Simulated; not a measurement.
# Response to strain in PbSe

The reference is PbSe in the rock salt structure (space group Fm-3m, No. 225; a = 6.178 Å). Axes: x, y, z lie along the cube axes.

Strains are applied to the cell and any free atomic positions relax.

Calculations: r2SCAN (plane waves to 500 eV, PAW, without spin-orbit coupling).

Notes on the quantities. pressure: mean of the normal stresses, compression positive; energy relative to the base: free energy F.

```json
[
 {"variant": "base", "band gap": "0.67 eV", "pressure": "-0.01 GPa", "volume per atom": "29.48 Å³", "energy relative to the base": "0 meV/atom"},
 {"variant": "uniaxial strain ε_zz = +0.50 %", "band gap": "0.68 eV", "pressure": "-0.26 GPa", "volume per atom": "29.62 Å³", "energy relative to the base": "+0.3 meV/atom"},
 {"variant": "uniaxial strain ε_zz = +1.00 %", "band gap": "[?]", "pressure": "[?]", "volume per atom": "29.77 Å³", "energy relative to the base": "[?]"},
 {"variant": "uniaxial strain ε_zz = +1.50 %", "band gap": "0.71 eV", "pressure": "-0.72 GPa", "volume per atom": "29.92 Å³", "energy relative to the base": "+2.5 meV/atom"},
 {"variant": "uniaxial strain ε_zz = +2.00 %", "band gap": "0.72 eV", "pressure": "-0.93 GPa", "volume per atom": "30.06 Å³", "energy relative to the base": "+4.3 meV/atom"},
 {"variant": "uniaxial strain ε_zz = +2.50 %", "band gap": "0.73 eV", "pressure": "-1.13 GPa", "volume per atom": "30.21 Å³", "energy relative to the base": "+6.6 meV/atom"},
 {"variant": "uniaxial strain ε_zz = +3.00 %", "band gap": "0.73 eV", "pressure": "-1.32 GPa", "volume per atom": "30.36 Å³", "energy relative to the base": "+9.3 meV/atom"}
]
```

Question: What belongs in the blanks?

Answer: 
- uniaxial strain ε_zz = +1.00 %, band gap: 0.69 eV
- uniaxial strain ε_zz = +1.00 %, pressure: -0.49 GPa
- uniaxial strain ε_zz = +1.00 %, energy relative to the base: +1.1 meV/atom

With Pb present, leaving out spin-orbit coupling can change the band edges. No phonon test of stability was made.

The program is a quantum-chemistry and plane-wave code.
